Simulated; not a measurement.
zinc blende AgI, (110) cell, strained to CdSe (AgI held in this type, which need not be the stable form; held in plane at the lattice of CdSe): strain -6.50 and -6.53 % in plane, +7.65 % along the normal after relaxing.

```yaml
crystal:
  lattice:
    - [4.38166, 0.00000, 0.00000]
    - [0.00000, 6.19481, 0.00000]
    - [0.00000, 0.00000, 5.04474]
  atoms:
    - { symbol: Ag, position: [0.00000, 0.97895, 0.00000] }
    - { symbol: I, position: [0.50000, 0.27105, 0.00000] }
    - { symbol: Ag, position: [0.50000, 0.47895, 0.50000] }
    - { symbol: I, position: [0.00000, 0.77105, 0.50000] }
```

Levels used, each named beside its values: PBE (plane waves to 420 eV, PAW); HSE06 (plane waves to 420 eV, PAW). Geometries and values that name no level are of the first. No spin–orbit coupling; PBE gaps are too small against experiment; with elements this heavy it can move edges by tenths of an eV. Its k-point mesh 7×5×6, Fermi–Dirac width 0.01 eV. HSE06 ran on meshes of its own (5×3×4); its edges and gaps are taken over the mesh and over extra points off it, mostly where PBE has its edges.

All levels ran on one geometry.

| level | mesh | gap (eV) | valence edge over the mean potential (eV) | conduction edge (eV) |
|---|---|---|---|---|
| PBE | 7×5×6 | 1.26 | 0.17 | 1.43 |
| HSE06 | 5×3×4 | (withheld) | (withheld) | (withheld) |

**Question.** Some entries are withheld; supply them.

**Answer.** 
- HSE06, gap (eV): 2.39
- HSE06, valence edge over the mean potential (eV): -0.55
- HSE06, conduction edge (eV): 1.84
